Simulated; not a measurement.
An input (r2SCAN+rVV10, PAW, 500 eV (no spin-orbit coupling), earlier PAW set):

Input:
```yaml
crystal:
  lattice:
    - [8.4174835937, 0, 0]
    - [0, 3.5433926377, 0]
    - [-0.4376473407, 0, 8.6351602198]
  atoms:
    - { symbol: Ti, position: [0.6301766288, 0.75, 0.8986939207] }
    - { symbol: Ti, position: [0.3698233712, 0.25, 0.1013060793] }
    - { symbol: Sn, position: [0.129588938, 0.75, 0.3716747452] }
    - { symbol: Sn, position: [0.870411062, 0.25, 0.6283252548] }
    - { symbol: S, position: [0.5694983766, 0.75, 0.1594146782] }
    - { symbol: S, position: [0.3415520076, 0.25, 0.3944641614] }
    - { symbol: S, position: [0.0866762162, 0.75, 0.6660000928] }
    - { symbol: S, position: [0.8255932696, 0.25, 0.9257239521] }
    - { symbol: S, position: [0.9133237838, 0.25, 0.3339999072] }
    - { symbol: S, position: [0.6584479924, 0.75, 0.6055358386] }
    - { symbol: S, position: [0.4305016234, 0.25, 0.8405853218] }
    - { symbol: S, position: [0.1744067304, 0.75, 0.0742760479] }
basis: { ecutwfc: 500, ecutrho_ratio: 4, xc_grid: 4, fft_grid_basis: typed }
kpoints: { mp_grid: { grid: [4, 9, 4] } }
hamiltonian:
  xc: r2scan
  dispersion: rvv10
  pseudopotentials: { paw: { folder: ./paw }, kind: paw }
scf: { occupations: { method: fermi_dirac, width: 0.05 }, convergence: { dr2_threshold: 0.0000000012 } }
output: { forces: true, stress: true }
checkpoint: { write: state.ck, write_every: 1000 }
```

**Question.** Which symmetry and how many k-points will the program report, and about how many plane waves at Γ?

**Answer.** Space group P21/m (ITA 11) with 4 operations, k-points 50 of 144, and 6539 plane waves at Γ.

These are small ordered cells, not random alloys; other orderings at the same x differ. No phonon test of stability was made. The final runs are not spin-polarised. The cell was made from TiS2 by this change: x(Sn) = 0.5, 12 atoms, P2_1/m.
